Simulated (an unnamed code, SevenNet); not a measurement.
For AgSbTe2 (R-3m, No. 166; start mp-12360), the machine-learned potential SevenNet-0 (trained on PBE and PBE+U data) gives:

* **lattice constant a**: 4.365 Å
* **lattice parameter c**: 20.975 Å

Question: What does PBE in the unnamed code (plane waves, PAW) give for the same quantities?

Answer: 
- lattice constant a: 4.359 Å (shrinks by 0.1 %)
- lattice parameter c: 20.881 Å (shrinks by 0.4 %)

Changes are worked out from the printed values.

Unless a cell is named, each level is at its own relaxed cell (SevenNet-0 28.85, PBE 28.64 Å³/atom).

Caveats: the relaxation could not lower the start's symmetry, so the cell can be a saddle point above a distorted one (SevenNet-0, PBE). The unnamed code's density-functional and Hartree–Fock values are scalar-relativistic unless marked +SOC, with PAW data made under PBE.

A start named mp-… is a Materials Project structure, which can be a computed phase never made.

The unnamed code is an electronic-structure program.
